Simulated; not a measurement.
A structure of (BaTiO3)2/(NaNbO3)2 cubic perovskite (001) superlattice on SrTiO3 (BaTiO3 and NaNbO3 held in this type, which need not be the stable form; untilted, as the cell's symmetry holds it, where a distortion can lie lower) off equilibrium:

```
CELL_PARAMETERS angstrom
      3.93647     0.00000     0.00000
      0.00000     3.93647     0.00000
      0.00000     0.00000    16.32338
ATOMIC_POSITIONS crystal
  Ba 0.00000 0.00000 0.00000
  O  0.50000 0.50000 0.00000
  Ti 0.50000 0.50000 0.12578
  O  0.50000 0.00000 0.12578
  O  0.00000 0.50000 0.12578
  Ba 0.00000 0.00000 0.25156
  O  0.50000 0.50000 0.25156
  Ti 0.50000 0.50000 0.37734
  O  0.50000 0.00000 0.37734
  O  0.00000 0.50000 0.37734
  Na 0.00000 0.00000 0.50234
  O  0.50000 0.50000 0.50234
  Nb 0.50000 0.50000 0.62656
  O  0.50000 0.00000 0.62656
  O  0.00000 0.50000 0.62656
  Na 0.00000 0.00000 0.75078
  O  0.50000 0.50000 0.75078
  Nb 0.50000 0.50000 0.87500
  O  0.50000 0.00000 0.87500
  O  0.00000 0.50000 0.87500
```

The numbers are results of PBE (plane waves to 420 eV, PAW), not measurements. No spin–orbit coupling; the runs are not spin-polarised. Its k-point mesh 9×9×3, Fermi–Dirac width 0.05 eV.

Question: What forces act on the atoms (eV/Å, in the order given), and what is the pressure?

Answer: 
```
atom     Fx     Fy      Fz
----  -----  -----  ------
Ba1   0.000  0.000   1.005
O2    0.000  0.000  -0.606
Ti3   0.000  0.000   2.378
O4    0.000  0.000  -0.735
O5    0.000  0.000  -0.735
Ba6   0.000  0.000   1.071
O7    0.000  0.000  -1.641
Ti8   0.000  0.000   2.005
O9    0.000  0.000  -0.509
O10   0.000  0.000  -0.509
Na11  0.000  0.000  -0.306
O12   0.000  0.000   1.001
Nb13  0.000  0.000  -3.366
O14   0.000  0.000   0.622
O15   0.000  0.000   0.622
Na16  0.000  0.000  -0.526
O17   0.000  0.000   2.372
Nb18  0.000  0.000  -2.948
O19   0.000  0.000   0.403
O20   0.000  0.000   0.403
```

Pressure: 2.74 GPa.
